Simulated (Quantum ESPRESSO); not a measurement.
Quantum ESPRESSO run on Ni6OF11 (P1, 18 atoms in the cell): self-consistent single point.

Computed with PBEsol, PSlibrary PAW (PBE) pseudopotentials (plane waves; Quantum ESPRESSO 7.5).

The change in words: smaller starting moments on Ni (0.5 instead of 2.0 μB each), parallel as in the reference. Reference geometry:
```yaml
crystal:
  lattice:
    - [4.55535, -3.31034, 0.00000]
    - [4.55535, 3.31034, 0.00000]
    - [-2.76911, 0.00000, 6.81768]
  atoms:
    - { symbol: Ni, position: [0.67469, 0.66954, 0.15027], spin: 2.0 }
    - { symbol: Ni, position: [0.32991, 0.35237, 0.84440], spin: 2.0 }
    - { symbol: Ni, position: [0.67175, 0.67052, 0.67708], spin: 2.0 }
    - { symbol: Ni, position: [0.32500, 0.34275, 0.32551], spin: 2.0 }
    - { symbol: Ni, position: [0.00124, 0.99977, 0.50307], spin: 2.0 }
    - { symbol: Ni, position: [0.00751, 0.99230, 0.99171], spin: 2.0 }
    - { symbol: O, position: [0.30496, 0.69455, 0.99615] }
    - { symbol: F, position: [0.01938, 0.63925, 0.32645] }
    - { symbol: F, position: [0.35784, 0.98318, 0.67230] }
    - { symbol: F, position: [0.90665, 0.88681, 0.70912] }
    - { symbol: F, position: [0.09921, 0.09660, 0.30306] }
    - { symbol: F, position: [0.57633, 0.54980, 0.37045] }
    - { symbol: F, position: [0.43952, 0.42994, 0.63101] }
    - { symbol: F, position: [0.22186, 0.24016, 0.03580] }
    - { symbol: F, position: [0.76745, 0.76695, 0.96446] }
    - { symbol: F, position: [0.96770, 0.36595, 0.66152] }
    - { symbol: F, position: [0.62150, 0.02947, 0.33797] }
    - { symbol: F, position: [0.70747, 0.29012, 0.99967] }
```
(The spins are starting values, not results.)

Reference input (self-consistent single point, DFT, PBEsol, plane waves, PSlibrary PAW (PBE) pseudopotentials): ecutwfc = 55 Ry; ecutrho = 330 Ry; occupations = smearing; smearing = gauss; degauss = 0.000734986 Ry; nspin = 2; input_dft = pbesol; K_POINTS = automatic 3 3 2 0 0 0; conv_thr = 1e-11 Ry; mixing_beta = 0.2. This run's input differs from it in these lines:

```diff
@@ -18,3 +18,3 @@
  nspin = 2
- starting_magnetization(1) = 0.200
+ starting_magnetization(1) = 0.050
  input_dft = 'pbesol'
```

Output (repeated stretches shortened):

```
     Self-consistent Calculation

     iteration #  1     ecut=    55.00 Ry     beta= 0.20

     Threshold (ethr) on eigenvalues was too large:
     Diagonalizing with lowered threshold

     total energy              =   -1786.54476471 Ry
     estimated scf accuracy    <       1.01556440 Ry

     total magnetization       =     3.33 Bohr mag/cell
     absolute magnetization    =     3.33 Bohr mag/cell

     iteration #  2     ecut=    55.00 Ry     beta= 0.20

     total energy              =   -1786.43681323 Ry
     estimated scf accuracy    <       2.08895809 Ry

     total magnetization       =     3.39 Bohr mag/cell
   [... lines left out ...]

   [... 95 blocks of this kind left out ...]

     iteration # 99     ecut=    55.00 Ry     beta= 0.20

     total energy              =   -1786.55773793 Ry
     estimated scf accuracy    <       0.00601454 Ry

     total magnetization       =     1.01 Bohr mag/cell
     absolute magnetization    =     1.54 Bohr mag/cell

     iteration #100     ecut=    55.00 Ry     beta= 0.20

     total energy              =   -1786.55823204 Ry
     estimated scf accuracy    <       0.00630911 Ry

     total magnetization       =     1.07 Bohr mag/cell
     absolute magnetization    =     1.59 Bohr mag/cell
     End of self-consistent calculation

     convergence NOT achieved after 100 iterations: stopping

   JOB DONE.
```

The run ended unconverged after 100 iterations. 

The starting cell comes from a database of computed structures (which also holds hypothetical and non-ambient phases and stackings), without a prior relaxation at this level. Its atoms were displaced at random from the sites of space group no. 5.

Cost on one core of a shared machine: roughly 60 min.
